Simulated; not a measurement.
## Mo, response to strain

Consider Mo in the bcc (W type) structure (space group Im-3m, No. 229; a = 3.161 Å; relaxed with 0.1 eV smearing). Axes: x, y, z lie along the cube axes.

Strains are applied to the cell and any free atomic positions relax; under biaxial strain the out-of-plane vector relaxes too.

Level of theory: PBE (PAW, no SOC), earlier PAW set.

Notes on the quantities. energy relative to the base: free energy F.

| change | volume per atom | energy relative to the base | space group |
|---|---|---|---|
| base | 15.79 Å³ | 0 meV/atom | Im-3m (No. 229) |
| biaxial strain −2.89 %, plane normal [001], relaxed out of plane | 15.23 Å³ | +44 meV/atom | I4/mmm (No. 139) |
| biaxial strain −1.76 %, plane normal [111], relaxed out of plane | ? | +12 meV/atom | R-3m (No. 166) |
| isotropic strain +0.18 % | 15.88 Å³ | +0.4 meV/atom | Im-3m (No. 229) |
| uniaxial strain ε_xx = +1.06 % | 15.96 Å³ | +2.5 meV/atom | I4/mmm (No. 139) |
| uniaxial strain ε_yy = −2.73 % | 15.36 Å³ | +18 meV/atom | I4/mmm (No. 139) |
| uniaxial strain ε_zz = −0.75 % | 15.68 Å³ | +1.3 meV/atom | I4/mmm (No. 139) |
| uniaxial strain ε_zz = +5.83 % | 16.72 Å³ | ? | I4/mmm (No. 139) |
| tensor shear ε_xz = +0.68 % | 15.79 Å³ | ? | Fmmm (No. 69) |
| tensor shear ε_yz = −3.10 % | 15.78 Å³ | ? | Fmmm (No. 69) |

**Question.** What belongs in the blanks?

**Answer.** 
- biaxial strain −1.76 %, plane normal [111], relaxed out of plane, volume per atom: 15.53 Å³
- uniaxial strain ε_zz = +5.83 %, energy relative to the base: +67 meV/atom
- tensor shear ε_xz = +0.68 %, energy relative to the base: +0.9 meV/atom
- tensor shear ε_yz = −3.10 %, energy relative to the base: +19 meV/atom

Whether these cells are dynamically stable was not tested. The final runs are not spin-polarised.
